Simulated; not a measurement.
BaTe: uniaxial strain ε_zz = +1.00 %

Consider BaTe in the rock salt structure (space group Fm-3m, No. 225; a = 6.941 Å). Axes: x, y, z lie along the cube axes.

Modification: uniaxial strain ε_zz = +1.00 %, all other strain components held at zero; the atoms relax in the strained cell.

Level of theory: PBEsol (plane waves to 420 eV, PAW, scalar-relativistic without spin-orbit coupling). k-mesh 8×8×8 (Γ-centred); smearing 0.05 eV (Fermi–Dirac).

```tsv
quantity	base	changed	shift
volume per atom	41.81 Å³	42.23 Å³	+0.42 Å³
space group	Fm-3m (No. 225)	I4/mmm (No. 139)	–
energy relative to the base (free energy F)	0 meV/atom	+1.0 meV/atom	+1.0 meV/atom
pressure (mean of the normal stresses, compression positive)	0.00 GPa	-0.30 GPa	-0.30 GPa
band gap	1.46 eV	1.48 eV	+0.013 eV
gap character	–	indirect, Γ → X	–
smallest direct gap	1.82 eV	1.82 eV	+0.007 eV
electron mass	1.3 mₑ along k, 0.26 mₑ across (at X)	1.3 mₑ along k, 0.26 mₑ across (at X)	–
valence-band top at Γ (three highest levels, from the VBM)	0.00, 0.00, 0.00 eV	0.00, 0.00, -0.03 eV	–
valley order (the lowest conduction-band minima on the path, energy above the VBM, named in the base's zone)	X along ⟨100⟩ 1.46 eV; a point along ⟨111⟩, about 0.2 Å⁻¹ from Γ 2.93 eV	X along [100] 1.48 eV; X along [001] 1.48 eV	–
stress (xx, yy, zz, yz, xz, xy; compression positive)	–	(-0.09, -0.09, -0.73, 0.00, 0.00, 0.00) GPa	–
```

Spin-orbit coupling, missing from the scalar runs, can matter with Te. Masses are band curvatures over ±0.01 Å⁻¹ around the edge. Along k means along the line from Γ to the band edge. No phonon test of stability was made. k-point labels follow each cell's own Brillouin zone.

The program is a first-principles code.
